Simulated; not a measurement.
A periodic cell of InN (wurtzite) whose third vector is tilted, so that it holds one planar fault; atoms relaxed along the normal.

```xyz
24
Lattice="3.5805 0.0000 0.0000 0.0000 5.7874 0.0000 0.2984 0.0000 18.6046" Properties=species:S:1:pos:R:3 pbc="T T T"
In     1.7902     0.0038     1.0291
N      1.7902     0.7055    17.5789
In     1.7902     2.8976    17.5755
N      1.7902     3.5992     1.0257
In     0.0000     0.0038    16.5367
N      0.0000     0.7055     2.0682
In     0.0000     2.8976     2.0679
N      0.0000     3.5992    16.5364
In     1.7902     0.0038     7.2354
N      1.7902     0.7055     5.1686
In     1.7902     2.8976     5.1682
N      1.7902     3.5992     7.2350
In     0.0000     0.0038     4.1347
N      0.0000     0.7055     8.2689
In     0.0000     2.8976     8.2687
N      0.0000     3.5992     4.1340
In     1.7902     0.0038    13.4364
N      1.7902     0.7055    11.3696
In     1.7902     2.8976    11.3692
N      1.7902     3.5992    13.4360
In     0.0000     0.0038    10.3359
N      0.0000     0.7055    14.4706
In     0.0000     2.8976    14.4699
N      0.0000     3.5992    10.3357
```

k-points: Γ-centred 7×5×2 mesh; occupations: Fermi-Dirac, 0.050 eV; spin polarisation not allowed. Spin-orbit coupling is left out.

Q: By how much is the crystal slipped, and what fault energy does PBE run with an electronic-structure code give against the unslipped cell?

A: On the prismatic {10-10} plane the upper crystal moved by 1/12 of 1/3<11-20>, a shift of (0.30, 0.00) Å; the fault energy is 67 mJ/m² at the held height of the stack.
